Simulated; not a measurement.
InAs (F-43m) (unnamed code without spin-orbit coupling). The PBE cell:

```cif
data_AsIn
_chemical_formula_sum 'In1 As1'
_space_group_name_H-M_alt 'P 1'
_space_group_IT_number 1
_cell_length_a 4.37499
_cell_length_b 4.37499
_cell_length_c 4.37499
_cell_angle_alpha 60.000
_cell_angle_beta 60.000
_cell_angle_gamma 60.000
loop_
_space_group_symop_operation_xyz
  'x, y, z'
loop_
_atom_site_label
_atom_site_type_symbol
_atom_site_fract_x
_atom_site_fract_y
_atom_site_fract_z
_atom_site_occupancy
In1 In 0.75000 0.75000 0.75000 1
As1 As 0.00000 0.00000 0.00000 1
```

Problem. PBE and PBEsol, each in the cell relaxed with it, resolve no band gap. What does HSE06 give in the PBEsol cell, which is smaller (56.4 Å³ against 59.2 Å³ with PBE)?

Solution. HSE06: band gap 0.42 eV, electron mass 0.031 mₑ (cell relaxed with PBEsol). If HSE06 is right about the gap, PBE and PBEsol fail in kind, and carrier masses and densities can't be taken from them.

The comparison is between levels of theory, not with measurement.
